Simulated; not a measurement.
We consider cubic perovskite RbZnF3, described by PBE-D4 (plane waves, PAW).

Run with plane-wave cutoff 520 eV, 8×8×8 k mesh, Fermi–Dirac smearing 0.01 eV, scalar-relativistic PAW data made under PBE.

Cell (relaxed at this level):

```yaml
crystal:
  lattice:
    - [4.16443, 0.00000, 0.00000]
    - [0.00000, 4.16443, 0.00000]
    - [0.00000, 0.00000, 4.16443]
  atoms:
    - { symbol: Rb, position: [0.00000, 0.00000, 0.00000] }
    - { symbol: Zn, position: [0.50000, 0.50000, 0.50000] }
    - { symbol: F, position: [0.50000, 0.00000, 0.50000] }
    - { symbol: F, position: [0.00000, 0.50000, 0.50000] }
    - { symbol: F, position: [0.50000, 0.50000, 0.00000] }
```

Q: Give the computed band gap and smallest direct gap on the k points sampled.

A: 
band gap: 3.75 eV
smallest direct gap on the k points sampled: 4.99 eV

Spin–orbit coupling is not included.

Computing time: about 70 core-seconds (a rough figure).

The program is a quantum-chemistry and plane-wave code.
